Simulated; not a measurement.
Take KF in the rock salt structure (space group Fm-3m, No. 225; a = 5.421 Å) as the base. Axes: x, y, z lie along the cube axes.

Calculations: PBE (plane waves to 420 eV, PAW, without spin-orbit coupling).

Before the change:

```
Property                             Value
---------------------  -------------------
Electron mass               0.55 mₑ (at Γ)
Valence-band top at Γ  0.00, 0.00, 0.00 eV
```

The change: biaxial strain −0.50 %, plane normal [001], relaxed out of plane (Cartesian); in-plane vectors clamped, the third vector and the atoms free.

What happens to the electron mass?

The electron mass is still 0.55 mₑ (at Γ).

What does the calculation give for the in-plane stress after the change?

The mean in-plane stress (compression positive) comes out as +0.3 GPa.

How does this affect the valence-band top at Γ?

The valence-band top at Γ (three highest levels, from the VBM) becomes 0.00, 0.00, -0.01 eV (base: 0.00, 0.00, 0.00 eV).

The levels and masses belong to the bands next to the band gap. Effective masses come from finite differences of ±0.01 Å⁻¹. No phonon test of stability was made.

The program is a first-principles code.
